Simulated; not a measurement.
TaN3 (model structure, started from the ReO3 type, Pm-3m, No. 221, 4 atoms in the cell)

These are LDA (PAW) values and carry that method's errors.

Numerical settings: plane-wave cutoff 520 eV, 14×14×14 k mesh, Fermi–Dirac smearing 0.05 eV, scalar-relativistic PAW data made under PBE.

Cell (relaxed at this level):

```xyz
4
Lattice="4.0127 0.0000 0.0000 0.0000 4.0127 0.0000 0.0000 0.0000 4.0127" Properties=species:S:1:pos:R:3 pbc="T T T"
Ta     0.0000     0.0000     0.0000
N      0.0000     2.0064     0.0000
N      2.0064     0.0000     0.0000
N      0.0000     0.0000     2.0064
```

| Item | Value |
|---|---|
| band gap | none |
| bulk modulus B0 | 163 GPa |

Note: the bulk modulus is −V dP/dV from two relaxed cells at ±2 % in volume; the relaxation could raise the start's symmetry but not lower it, so the cell can be a saddle point.

Spin–orbit coupling is not included; it can open a gap where bands touch, and shift volumes and moduli.

A model structure was made by putting elements into a prototype or built by hand; it is no filed structure, need not be a known phase, and can be a saddle point held by its symmetry.

The program is an electronic-structure code.
